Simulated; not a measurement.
Start from Ge (space group P6_3/mmc, No. 194; a = 4.061 Å, c = 6.691 Å; a cell from a computed database, its experimental status unchecked). Axes: x lies along a and z along c of the hexagonal cell.

(Cell as relaxed with PBE.)

Levels (PAW, earlier PAW set): PBE (420 eV, spin-orbit coupling left out); r2SCAN (500 eV, spin-orbit coupling left out).

Each level relaxes its own structure.

| base | PBE | r2SCAN |
|---|---|---|
| volume per atom | 23.89 Å³ | 22.80 Å³ |
| lattice parameter a | 406.1 pm | 399.5 pm |
| band gap | zero | 0.10 eV |

One thing is altered: tensile biaxial strain of 0.72 % in the plane normal to [001], as in epitaxy on a mismatched substrate; the out-of-plane cell vector and the atoms relax.

| quantity | PBE | r2SCAN |
|---|---|---|
| pressure (mean of the normal stresses, compression positive) | -0.7 GPa | [?] |
| shortest interatomic distance | 250.3 pm | [?] |
| band gap | zero | [?] |

### Question
What does r2SCAN give?

### Answer

- pressure (mean of the normal stresses, compression positive), r2SCAN: -0.9 GPa
- shortest interatomic distance, r2SCAN: 246.4 pm
- band gap, r2SCAN: zero

PBE's pressure lies 0.2 GPa above r2SCAN's; PBE's shortest interatomic distance lies 3.9 pm above r2SCAN's (1.6 %); the two agree on the band gap. Neither level is exact; r2SCAN is the comparison here, not a measurement.

A case with no gap was solved on a k-mesh chosen for an insulator, which is coarse for it. Whether these cells are dynamically stable was not tested. This is not the structure that Ge has at room temperature and ambient pressure. The zero or small gap of Ge can change with the level of theory.
